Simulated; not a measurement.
Results of PBE0 (plane waves, PAW) for TeO2 (within 0.1 Å of P4₁2₁2, No. 92, 12 atoms in the cell; start mp-561224).

Numerical settings: plane-wave cutoff 500 eV, 4×4×4 k mesh, gaussian smearing 0.02 eV, scalar-relativistic PAW data made under PBE.

Cell (relaxed with r²SCAN):

```
O2Te
1.0
    4.84794     0.00000     0.00000
    0.00000     4.84226     0.00000
    0.00000     0.00000     7.70225
Te O
4 8
Cartesian
  3.49081   2.56581   2.88811
  3.78110   2.27645   6.73924
  1.06684   4.69758   4.81414
  1.35713   0.14468   0.96302
  2.47974   0.67416   7.24703
  4.79218   4.16810   3.39590
  0.05576   1.74697   0.45522
  2.36821   3.09529   4.30635
  1.88404   1.27022   2.37996
  0.53994   3.57204   6.23108
  4.30801   1.15091   5.32229
  2.96391   3.69135   1.47117
```

Problem. Give the computed band gap.

Solution. 
- band gap: 4.90 eV (on the SCF k mesh)

Note: cell and atoms aren't relaxed at this level (largest force component 0.33 eV/Å, pressure -1.7 GPa).

Spin–orbit coupling is not included.

Computed values are for the static lattice.

The result took roughly 8 core-minutes.

A start named mp-… is a Materials Project structure, which need not be a measured phase.
